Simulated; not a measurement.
Start of a relaxation of (GaP)4/(CdO)6 wurtzite (10-10) superlattice on GaP (GaP and CdO held in this type, which need not be the stable form):

```yaml
crystal:
  lattice:
    - [3.88195, 0.00000, 0.00000]
    - [0.00000, 6.39576, 0.00000]
    - [0.00000, 0.00000, 31.56569]
  atoms:
    - { symbol: Ga, position: [0.00000, 0.00000, 0.00000] }
    - { symbol: P, position: [0.00000, 0.37600, 0.00000] }
    - { symbol: Ga, position: [0.50000, 0.50000, 0.03549] }
    - { symbol: P, position: [0.50000, 0.87600, 0.03549] }
    - { symbol: Ga, position: [0.50000, 0.00000, 0.10648] }
    - { symbol: P, position: [0.50000, 0.37600, 0.10648] }
    - { symbol: Ga, position: [0.00000, 0.50000, 0.14198] }
    - { symbol: P, position: [0.00000, 0.87600, 0.14198] }
    - { symbol: Ga, position: [0.00000, 0.00000, 0.21297] }
    - { symbol: P, position: [0.00000, 0.37600, 0.21297] }
    - { symbol: Ga, position: [0.50000, 0.50000, 0.24846] }
    - { symbol: P, position: [0.50000, 0.87600, 0.24846] }
    - { symbol: Ga, position: [0.50000, 0.00000, 0.31945] }
    - { symbol: P, position: [0.50000, 0.37600, 0.31945] }
    - { symbol: Ga, position: [0.00000, 0.50000, 0.35494] }
    - { symbol: P, position: [0.00000, 0.87600, 0.35494] }
    - { symbol: Cd, position: [0.00000, 0.00000, 0.42233] }
    - { symbol: O, position: [0.00000, 0.37600, 0.42233] }
    - { symbol: Cd, position: [0.50000, 0.50000, 0.45422] }
    - { symbol: O, position: [0.50000, 0.87600, 0.45422] }
    - { symbol: Cd, position: [0.50000, 0.00000, 0.51801] }
    - { symbol: O, position: [0.50000, 0.37600, 0.51801] }
    - { symbol: Cd, position: [0.00000, 0.50000, 0.54990] }
    - { symbol: O, position: [0.00000, 0.87600, 0.54990] }
    - { symbol: Cd, position: [0.00000, 0.00000, 0.61369] }
    - { symbol: O, position: [0.00000, 0.37600, 0.61369] }
    - { symbol: Cd, position: [0.50000, 0.50000, 0.64558] }
    - { symbol: O, position: [0.50000, 0.87600, 0.64558] }
    - { symbol: Cd, position: [0.50000, 0.00000, 0.70936] }
    - { symbol: O, position: [0.50000, 0.37600, 0.70936] }
    - { symbol: Cd, position: [0.00000, 0.50000, 0.74126] }
    - { symbol: O, position: [0.00000, 0.87600, 0.74126] }
    - { symbol: Cd, position: [0.00000, 0.00000, 0.80504] }
    - { symbol: O, position: [0.00000, 0.37600, 0.80504] }
    - { symbol: Cd, position: [0.50000, 0.50000, 0.83694] }
    - { symbol: O, position: [0.50000, 0.87600, 0.83694] }
    - { symbol: Cd, position: [0.50000, 0.00000, 0.90072] }
    - { symbol: O, position: [0.50000, 0.37600, 0.90072] }
    - { symbol: Cd, position: [0.00000, 0.50000, 0.93261] }
    - { symbol: O, position: [0.00000, 0.87600, 0.93261] }
```

Computed with PBE (plane waves to 420 eV, PAW). Scalar-relativistic, without spin–orbit coupling. Its k-point mesh 8×5×1, Fermi–Dirac width 0.01 eV.

Held fixed: cell quantities a, b, angles; free forces relaxed under 0.02 eV/Å.

Task: What does it relax into, and how much energy is released?

Result: The energy falls by 1.929 eV, and the end has space group Pmc2_1, which the start had and the run cannot lower.

```yaml
crystal:
  lattice:
    - [3.88195, 0.00000, 0.00000]
    - [0.00000, 6.39576, 0.00000]
    - [0.00000, 0.00000, 30.61828]
  atoms:
    - { symbol: Ga, position: [0.00000, 0.95616, 0.99218] }
    - { symbol: P, position: [0.00000, 0.32682, 0.99791] }
    - { symbol: Ga, position: [0.50000, 0.44910, 0.03357] }
    - { symbol: P, position: [0.50000, 0.82314, 0.02858] }
    - { symbol: Ga, position: [0.50000, 0.95138, 0.10203] }
    - { symbol: P, position: [0.50000, 0.32446, 0.10660] }
    - { symbol: Ga, position: [0.00000, 0.45112, 0.14282] }
    - { symbol: P, position: [0.00000, 0.82480, 0.13901] }
    - { symbol: Ga, position: [0.00000, 0.95112, 0.21212] }
    - { symbol: P, position: [0.00000, 0.32480, 0.21593] }
    - { symbol: Ga, position: [0.50000, 0.45138, 0.25292] }
    - { symbol: P, position: [0.50000, 0.82446, 0.24834] }
    - { symbol: Ga, position: [0.50000, 0.94910, 0.32137] }
    - { symbol: P, position: [0.50000, 0.32314, 0.32637] }
    - { symbol: Ga, position: [0.00000, 0.45616, 0.36276] }
    - { symbol: P, position: [0.00000, 0.82682, 0.35704] }
    - { symbol: Cd, position: [0.00000, 0.01900, 0.43013] }
    - { symbol: O, position: [0.00000, 0.38834, 0.42380] }
    - { symbol: Cd, position: [0.50000, 0.54162, 0.45447] }
    - { symbol: O, position: [0.50000, 0.89555, 0.45870] }
    - { symbol: Cd, position: [0.50000, 0.04312, 0.52517] }
    - { symbol: O, position: [0.50000, 0.40579, 0.52151] }
    - { symbol: Cd, position: [0.00000, 0.54629, 0.54953] }
    - { symbol: O, position: [0.00000, 0.90598, 0.55035] }
    - { symbol: Cd, position: [0.00000, 0.04578, 0.61806] }
    - { symbol: O, position: [0.00000, 0.40783, 0.61704] }
    - { symbol: Cd, position: [0.50000, 0.54627, 0.64357] }
    - { symbol: O, position: [0.50000, 0.90745, 0.64364] }
    - { symbol: Cd, position: [0.50000, 0.04627, 0.71138] }
    - { symbol: O, position: [0.50000, 0.40745, 0.71131] }
    - { symbol: Cd, position: [0.00000, 0.54578, 0.73688] }
    - { symbol: O, position: [0.00000, 0.90783, 0.73790] }
    - { symbol: Cd, position: [0.00000, 0.04629, 0.80542] }
    - { symbol: O, position: [0.00000, 0.40598, 0.80459] }
    - { symbol: Cd, position: [0.50000, 0.54312, 0.82978] }
    - { symbol: O, position: [0.50000, 0.90579, 0.83343] }
    - { symbol: Cd, position: [0.50000, 0.04162, 0.90047] }
    - { symbol: O, position: [0.50000, 0.39555, 0.89624] }
    - { symbol: Cd, position: [0.00000, 0.51900, 0.92482] }
    - { symbol: O, position: [0.00000, 0.88834, 0.93114] }
```
